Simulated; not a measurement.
We consider K2SO4 (Pnma, No. 62), described by r²SCAN (plane waves, PAW).

Numerical settings: plane-wave cutoff 560 eV, 6×6×4 k mesh (along the axes of the cell as run), Fermi–Dirac smearing 0.01 eV, scalar-relativistic PAW data made under PBE.

Equation-of-state points:

| V (Å³/atom) | E − E_lowest (meV/atom) |
|---|---|
| 14.735 | 2.88 |
| 15.042 | 0.69 |
| 15.349 | 0.00 |
| 15.656 | 0.63 |
| 15.963 | 2.42 |

**Question.** What bulk modulus B0 and pressure derivative B′ does a third-order Birch–Murnaghan fit give?

**Answer.** V0 = 15.348 Å³/atom, B0 = 34.3 GPa, B′ = 5.7 (fit to the energies at full precision).

Shape and atoms are relaxed at each volume.

Note: the relaxation could not lower the start's symmetry, so the cell can be a saddle point above a distorted one.

Cost on a shared machine: roughly 2.1 core-hours.
